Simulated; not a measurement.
Checking a run of the unnamed code on a (101) slab of Pt (cut from a parent of space group no. 225; 16 atoms in the cell). The aim is a self-consistent single point with DFT, revPBE, plane waves, PAW files made with PBE.

Cell that was meant: a = 4.0200 Å, b = 5.6852 Å, c = 21.7588 Å, α = 90.00°, β = 90.00°, γ = 90.00°.

Part of the input:

Unnamed-code input:
```yaml
    - { symbol: Pt, position: [0.000000, 0.625000, 0.724249] }
    - { symbol: Pt, position: [0.500000, 0.375000, 0.660179] }
basis:
  ecutwfc: 170.0
kpoints:
  mp_grid: { grid: [5, 3, 1] }
hamiltonian:
```

Output (repeated stretches shortened):

```
   [... lines left out ...]
k-points: 6 of 15
PAW frozen core: Pt, regenerated for the run's functional, and the local potential with it
Initial density: superposition of atomic densities (neutral atoms: chi_scale 0, normalization atom)
Initial wavefunctions: pseudopotential atomic-orbital guess
Eigensolver: davidson
Functional: x = revpbe(κ = 1.245, μ = 0.2195149727645171), c = pbe(β = 0.06672455060314922)
SCF iter   1: F=—  HF=-200223.134930 eV  |F-HF|=—  |Δ(HF+E_count)|=         —  Δρ=2.32e-1  dr2=2.58e2  ethr=3.10e-3  ⟨swp⟩=5.2  Hψ=3585  notcnv=0  defer=13
all-band conjugate gradients solve this SCF's bands
preconditioner: auto → LDOS
SCF iter   2: F=—  HF=-200178.776443 eV  |F-HF|=—  |Δ(HF+E_count)|=    4.44e1  S|Δr|=    0.00e0  Δρ=1.61e-1  dr2=1.33e2  ethr=3.10e-3  ⟨swp⟩=4.0  Hψ=3081  notcnv=0  defer=102
   [... lines left out ...]
SCF iter  11: F=—  HF=-200126.977274 eV  |F-HF|=—  |Δ(HF+E_count)|=   2.06e-5  S|Δr|=    0.00e0  Δρ=1.50e-5  dr2=1.33e-6  ethr=3.95e-9  ⟨swp⟩=2.3  Hψ=1710  notcnv=0  defer=105
SCF iter  12: F=—  HF=-200126.977276 eV  |F-HF|=—  |Δ(HF+E_count)|=   1.92e-6  S|Δr|=    0.00e0  Δρ=6.41e-6  dr2=2.72e-7  ethr=4.63e-10  ⟨swp⟩=2.2  Hψ=1654  notcnv=0  defer=105
SCF iter  13: F=-200126.977277 eV  HF=-200126.977277 eV  |F-HF|=2.08e-8  |Δ(HF+E_count)|=   1.69e-7  S|Δr|=    0.00e0  Δρ=2.58e-6  dr2=7.64e-8  ethr=3.47e-11  ⟨swp⟩=12.8  Hψ=4623  notcnv=0
SCF 1 converged in 13 iterations: F = -200126.977277 eV  dr2 = 7.64e-8
Stability not checked (fill_not_monotonic)
Free energy (F): -200126.977277 eV
Internal energy: -200127.043709 eV  (E = F + TS)
E sigma→0 (E₀):  -200126.999421 eV
Entropy (-TS):   0.066432 eV (4.152 meV/atom)
Fermi energy:    8.034296 eV
--- Forces (eV/Å), atoms counted from 1 ---
  atom   1  Pt    -0.00000000    -0.00000000     1.13494246
  atom   2  Pt    -0.00000000     0.00000000     4.86498363
  atom   3  Pt    -0.00000000    -0.00000000     1.13494246
   [... lines left out ...]
  atom  16  Pt     0.00000000    -0.00000000    -1.13494246
--- Stress (GPa, compression-positive) ---
      -38.367478       0.000000       0.000000
        0.000000     -43.036813       0.000000
        0.000000       0.000000     -34.917805
  P = ⅓ Tr σ = -38.7740 GPa (-387.740 kbar)
  The stress holds the Pulay correction. Without it, at fixed plane waves, as pw.x and ABINIT print it: P = -502.7377 GPa
```

**Question.** Can these results be used? Check the input.

**Answer.** The run is not sound. The fault is a basis or grid far too coarse for these potentials. The error of an incomplete plane-wave basis or grid does not cancel at such settings. To fix it, restore the cutoff that the potentials need and check convergence. The run converged in 13 iterations without an error; against the sound input the free energy rises by 26.3 eV/atom and the largest force goes from 0.929 to 4.865 eV/Å.

An input that runs soundly differs in these lines (not the only fix; some lines may just follow from the change or write a value another way):
```diff
-  ecutwfc: 170.0
+  ecutwfc: 420.0
```

With that input, the run converged in 14 iterations: free energy E − TS (on the zero of these files) -200548.1881 eV; Fermi level (on the code's own zero) 8.59 eV; pressure averaged over the cell with its vacuum -3.83 GPa; largest force (vector length) 0.929 eV/Å (DFT, revPBE, plane waves, PAW files made with PBE).

On the sound input: the starting cell comes from a database of computed structures (which also holds hypothetical and non-ambient phases and stackings), without a prior relaxation at this level. The slab is cut from that crystal, and its faces are unrelaxed. Its lattice was rescaled in the plane by a random factor within 2.5 % of one. Spin-orbit coupling is off. Spin polarisation is off. Without a gap this mesh is coarse (it stands for a supercell whose shortest in-plane vector is 17 Å).
